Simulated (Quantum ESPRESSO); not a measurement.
Checking a run of Quantum ESPRESSO on Sb2Se3 (Pnma, 20 atoms in the cell). The aim is a self-consistent single point with DFT, PBE, plane waves, PSlibrary PAW (PBE) pseudopotentials.

Cell that was meant: a = 12.5475 Å, b = 4.0616 Å, c = 11.8893 Å, α = 90.00°, β = 90.00°, γ = 90.00°.

Part of the input:

```fortran
/
&electrons
    conv_thr = 1.0e-11
    mixing_beta = 0.9
    mixing_ndim = 2
/
ATOMIC_SPECIES
Sb   121.7600  Sb.pbe-n-kjpaw_psl.1.0.0.UPF
```

Log, with long lists cut:

```
     file Sb.pbe-n-kjpaw_psl.1.0.0.UPF: wavefunction(s)  5S renormalized
   [... lines left out ...]

     number of k points=     2  Gaussian smearing, width (Ry)=  0.0037
                       cart. coord. in units 2pi/alat
        k(    1) = (   0.0000000   0.0000000   0.0000000), wk =   0.6666667
        k(    2) = (   0.0000000   1.0297710   0.0000000), wk =   1.3333333

     Dense  grid:   166823 G-vectors     FFT dimensions: ( 108,  36,  96)

     Smooth grid:    90879 G-vectors     FFT dimensions: (  90,  30,  80)

     Initial potential from superposition of free atoms

     starting charge     111.9942, renormalised to     112.0000
     Self-consistent Calculation

     iteration #  1     ecut=    30.00 Ry     beta= 0.90

     Threshold (ethr) on eigenvalues was too large:
     Diagonalizing with lowered threshold

     total energy              =   -5053.20119760 Ry
     estimated scf accuracy    <       0.78897854 Ry

     iteration #  2     ecut=    30.00 Ry     beta= 0.90

     total energy              =   -5053.15378370 Ry
     estimated scf accuracy    <       2.21766013 Ry

     iteration #  3     ecut=    30.00 Ry     beta= 0.90

     total energy              =   -5053.54164356 Ry
     estimated scf accuracy    <       0.16083390 Ry

   [... 21 blocks of this kind left out ...]

     iteration # 25     ecut=    30.00 Ry     beta= 0.90

     total energy              =   -5053.59987975 Ry
     estimated scf accuracy    <          2.8E-11 Ry

     iteration # 26     ecut=    30.00 Ry     beta= 0.90
     End of self-consistent calculation

     the Fermi energy is     4.5686 ev

!    total energy              =   -5053.59987975 Ry
     estimated scf accuracy    <          5.5E-12 Ry
     smearing contrib. (-TS)   =      -0.00000000 Ry
     internal energy E=F+TS    =   -5053.59987975 Ry

     convergence has been achieved in  26 iterations

     Forces acting on atoms (cartesian axes, Ry/au):

     atom    1 type  1   force =    -0.00431857    0.00000000    0.00668154
     atom    2 type  1   force =     0.00431857    0.00000000   -0.00668154
     atom    3 type  1   force =     0.00431857    0.00000000    0.00668154
     atom    4 type  1   force =    -0.00431857    0.00000000   -0.00668154
   [... lines left out ...]

     Total force =     0.032348     Total SCF correction =     0.000004

          total   stress  (Ry/bohr**3)                   (kbar)     P=      -11.82
  -0.00005718   0.00000000   0.00000000           -8.41        0.00        0.00
   0.00000000  -0.00004930   0.00000000            0.00       -7.25        0.00
   0.00000000   0.00000000  -0.00013455            0.00        0.00      -19.79

   JOB DONE.
```

**Question.** Is this run sound? If not, what is wrong?

**Answer.** The run reached self-consistency, and its results are as good as those of the sound input. Both use a coarse 1×3×1 k-mesh and a low cutoff of 30 Ry, whose convergence was not tested, so the pressure and forces are rough. The input holds unsuitable density mixing, which can do harm: too large a step with little history lets the density overshoot, and too small a step makes little progress in the iterations allowed. Here it did none. The run converged in 26 iterations, and against the sound input the free energy is nearly the same (within 1 meV/atom), the pressure stays at -1.18 GPa and the largest force stays at 0.253 eV/Å. It cost iterations: the sound input took 15.

The sound input it was made from differs as follows (other fixes are possible):
```diff
-    mixing_beta = 0.9
-    mixing_ndim = 2
```

With that input, the run converged in 15 iterations: free energy E − TS -68757.7291 eV; pressure -1.18 GPa; largest force (vector length) 0.253 eV/Å (DFT, PBE, plane waves, PSlibrary PAW (PBE) pseudopotentials).

On the sound input: the starting cell comes from a database of computed structures (which also holds hypothetical and non-ambient phases and stackings), without a prior relaxation at this level. Its lattice was rescaled by a random factor within 2.5 % of one. A gap is left out here, as mesh or smearing make it unsure.
